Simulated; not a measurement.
SrO (rock salt), cut as (110) film, 4 layers, bare; geometry relaxed with PBE. The relaxation kept the symmetry of its start, so a lower minimum of less symmetry isn't excluded. The in-plane lattice is held at the bulk value. The smallest surface cell admits no reconstruction. With PBE the gap on the k-mesh of the run is 1.83 eV. k-points: Γ-centred 5×7×1 mesh; occupations: Fermi-Dirac, 0.020 eV; spin polarisation not allowed. Scalar-relativistic, no spin-orbit coupling.

### Question
What gap does HSE06 give on the same geometry and mesh?

### Answer
2.84 eV, wider by 1.02 eV.
